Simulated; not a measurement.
## Point defects in Al2O3

Start from a 20-atom supercell of Al₂O₃ in the corundum structure (space group R-3c, No. 167; a = 4.759 Å, c = 12.995 Å (hexagonal axes)) at its relaxed geometry.

One neutral defect a cell, atoms relaxed at fixed cell.

Level of theory: r2SCAN, no spin-orbit coupling.

| case | largest displacement of a host atom from its site in the perfect cell | gap of the supercell | pressure | total moment of the cell |
|---|---|---|---|---|
| perfect supercell | – | 7.14 eV | 0.0 GPa | – |
| Al interstitial (started 1.66 Å from the nearest host atom) | 0.69 Å | 1.88 eV | 36.8 GPa | 1.0 μB |
| Al vacancy, unshaken start | 0.31 Å | 0.27 eV | 5.8 GPa | 3.0 μB |
| Al on a O site (antisite), symmetric start | 0.47 Å | 0.21 eV | 33.8 GPa | 1.0 μB |

Perfect Al₂O₃ is non-magnetic; the moments come from the defects, in the state reached from the starting moments. In so small a cell the defect repeats every few ångströms: this is an ordered compound, not a dilute defect. The antisite kept a twofold axis and may sit on a saddle; the vacancy started from the perfect crystal's sites, in a cell left without symmetry; the interstitial started slightly shaken. Seeded moments were not kept for Al interstitial (started 1.66 Å from the nearest host atom). In the magnetic defect cells a gap can join edges of opposite spin (a spin-flip gap); that of the perfect supercell doesn't.
